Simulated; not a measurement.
ZnTe (F-43m) under hydrostatic pressure: hole conductivity mass by r2SCAN with spin-orbit coupling, rigid bands (plane waves, PAW). The unloaded cell, whose axes the loads refer to:

```xyz
2
Lattice="0.0000 3.0574 3.0574 3.0574 0.0000 3.0574 3.0574 3.0574 0.0000" Properties=species:S:1:pos:R:3 pbc="T T T"
Zn     3.0574     3.0574     3.0574
Te     1.5287     1.5287     1.5287
```

| hydrostatic pressure (GPa) | volume per atom (Å³) | hole conductivity mass (mₑ) |
|---|---|---|
| -2 | 29.88 | 0.516 |
| 0 | 28.58 | 0.479 |
| 2 | 27.55 | ? |
| 5 | 26.30 | 0.421 |
| 10 | 24.72 | 0.383 |

Fit a straight line to ln(hole conductivity mass) against the load over the rows given, and predict the row at 2 GPa.

The means are x̄ = 3.250 GPa and ȳ = -0.8056; Σ(x − x̄)(y − ȳ) = -2.126 and Σ(x − x̄)² = 86.75, so the slope is -2.45 % per GPa, and the rows given lie within 1.7 % of the line. At 2 GPa the line gives 0.461 mₑ; the calculation gives 0.452 mₑ, 1.9 % from it.

Masses are for dilute carriers at 300 K, harmonic means over directions unless an axis is named. Stresses and pressures are the targets of the relaxation. The structure type is held at every load. Geometry: cell and atoms relaxed with r2SCAN.
